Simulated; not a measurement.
Consider a (110) superlattice of 1 layers of Ge and 11 of GaAs (Ge in the diamond type, GaAs in the zinc blende type), in-plane lattice that of Ge; the cell holds Ge2Ga11As11; the substrate's cell, relaxed on its own mesh, departs from cubic by 0.3 %.

All values below come from PBE (plane waves to 420 eV, PAW). Scalar-relativistic, without spin–orbit coupling; PBE gaps are too small against experiment. Its k-point mesh 8×6×2, Fermi–Dirac width 0.01 eV.

Task: Predict its period and gap.

Result: 
- period = 24.39 Å
- in-plane lattice vector = 4.078 Å
- strain of bulk GaAs held on this lattice, in plane and along the normal = +0.37 and +0.09 %, then -0.12 %
- PBE gap of the superlattice over the mesh and listed points off it = under 0.05 eV
